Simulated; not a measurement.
A 55-atom cell of W interstitial started as a split pair with W in bcc W, charge 0, off equilibrium (a step of a relaxation). All values below come from PBE, PAW (plane waves to 420 eV). 4×4×4 shifted k-points, no spin polarisation. The relaxation began from host sites. No random moves were made, so the site's symmetry is held. Other starts of this defect can end lower.

```
55
Lattice="9.553 0.000 0.000 0.000 9.553 0.000 0.000 0.000 9.553" Properties=species:S:1:pos:R:3 pbc="T T T"
W      1.739     1.739     1.969
W      0.000     0.000     3.171
W      1.593     1.593     4.776
W      0.000     0.000     6.382
W      1.739     1.739     7.584
W     -0.016     3.277     0.000
W      1.618     4.776     1.612
W     -0.031     3.228     3.222
W      1.604     4.789     4.776
W     -0.031     3.228     6.331
W      1.618     4.776     7.941
W      0.016     6.276     0.000
W      1.569     7.984     1.589
W      0.031     6.325     3.222
W      1.585     7.968     4.776
W      0.031     6.325     6.331
W      1.569     7.984     7.963
W      3.277    -0.016     0.000
W      4.776     1.618     1.612
W      3.228    -0.031     3.222
W      4.789     1.604     4.776
W      3.228    -0.031     6.331
W      4.776     1.618     7.941
W      3.198     3.198     0.000
W      4.776     4.776     1.580
W      3.268     3.268     3.238
W      4.776     4.776     4.776
W      3.268     3.268     6.315
W      4.776     4.776     7.973
W      3.171     6.382     0.000
W      4.777     7.935     1.612
W      3.173     6.379     3.184
W      4.763     7.948     4.776
W      3.173     6.379     6.369
W      4.777     7.935     7.941
W      6.276     0.016     0.000
W      7.984     1.569     1.589
W      6.325     0.031     3.222
W      7.968     1.585     4.776
W      6.325     0.031     6.331
W      7.984     1.569     7.963
W      6.382     3.171     0.000
W      7.935     4.777     1.612
W      6.379     3.173     3.184
W      7.948     4.763     4.776
W      6.379     3.173     6.369
W      7.935     4.777     7.941
W      6.355     6.355     0.000
W      7.814     7.814     1.969
W      6.285     6.285     3.238
W      7.960     7.960     4.776
W      6.285     6.285     6.315
W      7.814     7.814     7.584
W     -0.789    -0.789     0.000
W      0.789     0.789     0.000
```

Problem. Which atoms (counted from 1) feel the largest forces, and how much energy is released by the end of this relaxation?

Solution. 
| atom | Fx | Fy | Fz | size (eV/Å) |
|---|---|---|---|---|
| W1 | 0.45 | 0.45 | -0.83 | 1.05 |
| W5 | 0.45 | 0.45 | 0.83 | 1.05 |
| W49 | -0.45 | -0.45 | -0.83 | 1.05 |
| W53 | -0.45 | -0.45 | 0.83 | 1.05 |
| W4 | 0.00 | 0.00 | -0.64 | 0.64 |
| W2 | 0.00 | 0.00 | 0.64 | 0.64 |
Relaxation lowers the energy by 0.20 eV.
